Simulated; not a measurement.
H2 on the 1x1 (11-20) surface of corundum (cut with top plane 3 O), one in a 1x1 cell, energies for each (36.4 Å²). Energies are against H2(g), without zero-point or thermal terms; each row is named by its start (#2, #3: further inequivalent places of a kind).

Host crystal: corundum, with a band gap (PBE, scalar-relativistic without spin-orbit coupling).

All values below come from PBE with D3(BJ) dispersion (plane waves to 420 eV, PAW).

Slab: 32 atoms, 6.6 Å thick at the start under the adsorbate (thin: gaps and levels are the slab's own); k 4x3x1, smearing 0.01 eV, dipole-corrected; 13 atoms held, the rest relaxed; each run with such symmetry as its start has; no spin, no spin-orbit, no U.

A negative adsorption energy means that the adsorbate is more stable on the surface than in its reference. Starts that drift may end in the same place. Heights count from the host atoms within 0.3 Å of the top one.

```
starting site  E_ads (eV)  height (Å)  nearest host atom (Å)                     bonded to  change of the vacuum step (eV)  lateral drift (Å)
-------------  ----------  ----------  ---------------------  ----------------------------  ------------------------------  -----------------
top O          (withheld)  (withheld)                 O 3.30  none within bonding distance                            0.04                0.3
top O #2            -0.34        1.07                Al 2.00  none within bonding distance                           -0.51                2.3
top Al              -0.18  (withheld)                Al 2.53  none within bonding distance                           -0.35                1.6
```

Q: Some entries are withheld; supply them.

A: 
- top O, E_ads (eV): -0.03
- top O, height (Å): 3.44
- top Al, height (Å): 1.45
